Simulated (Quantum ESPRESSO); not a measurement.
Quantum ESPRESSO run on CaGe₂Pd₂ (I4mm, 5 atoms in the cell): self-consistent single point.

Computed with PBEsol, PSlibrary ultrasoft (PBE) pseudopotentials (plane waves; Quantum ESPRESSO).

```yaml
crystal:
  lattice:
    - [-2.14381, 2.14381, 5.03078]
    - [2.14381, -2.14381, 5.03078]
    - [2.14381, 2.14381, -5.03078]
  atoms:
    - { symbol: Ca, position: [0.00497, 0.00497, 0.00000] }
    - { symbol: Ge, position: [0.37621, 0.37621, 0.00000] }
    - { symbol: Ge, position: [0.62379, 0.62379, 0.00000] }
    - { symbol: Pd, position: [0.75000, 0.25000, 0.50000] }
    - { symbol: Pd, position: [0.25000, 0.75000, 0.50000] }
```

Reference input (self-consistent single point, DFT, PBEsol, plane waves, PSlibrary ultrasoft (PBE) pseudopotentials): ecutwfc = 50 Ry; ecutrho = 600 Ry; occupations = smearing; smearing = gauss; degauss = 0.0073499 Ry; input_dft = pbesol; K_POINTS = automatic 5 5 5 0 0 0; conv_thr = 1e-09 Ry; mixing_beta = 0.4. This run's input differs from it in these lines:

```diff
@@ -14,4 +14,4 @@
   occupations = 'smearing'
-  smearing = 'gauss'
-  degauss = 0.0073499
+  smearing = 'cold'
+  degauss = 0.000734986
   input_dft = 'pbesol'
@@ -33,3 +33,3 @@
 K_POINTS {automatic}
-5 5 5  0 0 0
+8 8 8  0 0 0
 CELL_PARAMETERS {angstrom}
```

Log, with long lists cut:

```
     Self-consistent Calculation

     iteration #  1     ecut=    50.00 Ry     beta= 0.40

     Threshold (ethr) on eigenvalues was too large:
     Diagonalizing with lowered threshold

     total energy              =    -233.67837046 Ry
     estimated scf accuracy    <       0.37372082 Ry

     iteration #  2     ecut=    50.00 Ry     beta= 0.40

     total energy              =    -233.77771716 Ry
     estimated scf accuracy    <       0.23792158 Ry

     iteration #  3     ecut=    50.00 Ry     beta= 0.40

     total energy              =    -233.80690236 Ry
     estimated scf accuracy    <       0.00828673 Ry

   [... 20 blocks of this kind left out ...]

     iteration # 24     ecut=    50.00 Ry     beta= 0.40

     WARNING: integrated charge=    38.00000582, expected=    38.00000000

     total energy              =    -233.81332762 Ry
     estimated scf accuracy    <          2.1E-09 Ry

     iteration # 25     ecut=    50.00 Ry     beta= 0.40
     End of self-consistent calculation

     the Fermi energy is    10.2233 ev

!    total energy              =    -233.81332762 Ry
     estimated scf accuracy    <          5.6E-10 Ry
     smearing contrib. (-TS)   =      -0.00000693 Ry
     internal energy E=F+TS    =    -233.81332069 Ry

     convergence has been achieved in  25 iterations

     Forces acting on atoms (cartesian axes, Ry/au):

     atom    1 type  1   force =     0.00000000    0.00000000   -0.00646990
     atom    2 type  2   force =     0.00000000    0.00000000    0.00555774
     atom    3 type  2   force =     0.00000000    0.00000000   -0.00326200
     atom    4 type  3   force =     0.00000000    0.00000000    0.00208708
     atom    5 type  3   force =     0.00000000    0.00000000    0.00208708

     Total force =     0.009597     Total SCF correction =     0.000014

          total   stress  (Ry/bohr**3)                   (kbar)     P=        5.59
   0.00002418   0.00000000   0.00000000            3.56        0.00        0.00
   0.00000000   0.00002418   0.00000000            0.00        3.56        0.00
   0.00000000   0.00000000   0.00006569            0.00        0.00        9.66

   JOB DONE.
```

The run converged in 25 iterations. Against the reference run the free energy rises by 5.0 meV/atom, the pressure goes from 0.52 to 0.56 GPa, the zz stress (positive for compression) goes from 1.30 to 0.97 GPa and the largest force (on Ca) goes from 0.172 to 0.166 eV/Å. The forces on the two Ge atoms change far more, along z from 0.061 to 0.143 and from 0.011 to -0.084 eV/Å. Mesh, smearing kind and width change together here, and so narrow a smearing needs a dense mesh in a metal, so these differences are numerical and neither run is shown to be converged in k-points. The full log also holds: “WARNING: integrated charge=    37.99974056, expected=    38.00000000”. The full log also holds: “WARNING: integrated charge=    37.99676128, expected=    38.00000000”.

The starting cell comes from a database of computed structures (which also holds hypothetical and non-ambient phases and stackings), without a prior relaxation at this level. Its lattice was rescaled by up to half a per cent. One atom was moved a little off its site on purpose. Spin polarisation is off.

Cost on one core of a shared machine: roughly 7 min.
